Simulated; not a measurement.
Data:

Host crystal: 3C silicon carbide, with a band gap (PBE, scalar-relativistic without spin-orbit coupling).

End structure of Pt on the 1x1 (110) surface of 3C silicon carbide (cut with top plane C + Si), one in a 2x2 cell, started at the site 'bridge C-Si (span 3.9 Å)':

```
CELL_PARAMETERS angstrom
      6.19426     0.00000     0.00000
      0.00000     8.76000     0.00000
      0.00000     0.00000    27.00000
ATOMIC_POSITIONS crystal
  C  0.00000 0.36841 0.35704
  C  0.00000 0.86841 0.35704
  C  0.50000 0.36841 0.35704
  C  0.50000 0.86841 0.35704
  Si 0.25000 0.27125 0.36602
  Si 0.25000 0.77125 0.36602
  Si 0.75000 0.27125 0.36602
  Si 0.75000 0.77125 0.36602
  C  0.25000 0.11854 0.41341
  C  0.25000 0.61854 0.41341
  C  0.75000 0.11854 0.41341
  C  0.75000 0.61854 0.41341
  Si 0.00000 0.99658 0.41191
  Si 0.00000 0.49658 0.41191
  Si 0.50000 0.99658 0.41191
  Si 0.50000 0.49658 0.41191
  C  0.00000 0.37268 0.47117
  C  0.00000 0.87268 0.47117
  C  0.50000 0.37268 0.47117
  C  0.50000 0.87268 0.47117
  Si 0.25000 0.24764 0.47189
  Si 0.25000 0.74764 0.47189
  Si 0.75000 0.24764 0.47189
  Si 0.75000 0.74764 0.47189
  C  0.24983 0.11826 0.52864
  C  0.24994 0.62448 0.52948
  C  0.74985 0.12014 0.52854
  C  0.74998 0.62557 0.52961
  Si 0.99845 0.99535 0.52827
  Si 0.99904 0.49919 0.52800
  Si 0.50124 0.99536 0.52828
  Si 0.50088 0.49920 0.52799
  C  0.99848 0.36771 0.58360
  C  0.00048 0.87122 0.58844
  C  0.50107 0.36773 0.58360
  C  0.49913 0.87119 0.58844
  Si 0.24979 0.25042 0.58440
  Si 0.24980 0.74687 0.58974
  Si 0.74977 0.24844 0.58599
  Si 0.74987 0.74143 0.59140
  C  0.24968 0.12878 0.64702
  C  0.24978 0.61722 0.64260
  C  0.74968 0.12681 0.64408
  C  0.74980 0.60292 0.64359
  Si 0.99500 0.02456 0.63545
  Si 0.00575 0.50205 0.63831
  Si 0.50439 0.02456 0.63544
  Si 0.49383 0.50213 0.63829
  Pt 0.24970 0.33708 0.68454
```

Set-up: 49 atoms, 7.7 Å thick at the start under the adsorbate (thin: gaps and levels are the slab's own); mesh 3x3x1; 0.01 eV smearing; dipole correction on; 24 atoms held, the rest relaxed; no symmetry held; spin-polarised, no spin-orbit, no U, no dispersion correction. The starting moment vanished. At the end it is bonded to C + 3 Si. In PBE it is, or lies within 0.03 eV of, the lowest of the starts that converged.

A negative adsorption energy means that the adsorbate is more stable on the surface than in its reference.

Problem. Predict the change of the step from the bottom to the top vacuum level, against the clean slab from the program with PBE.

Solution. -0.42 eV

Problem. Estimate the adsorption energy against an atom of fcc Pt that PBE returns for this input.

Solution. -0.015 eV
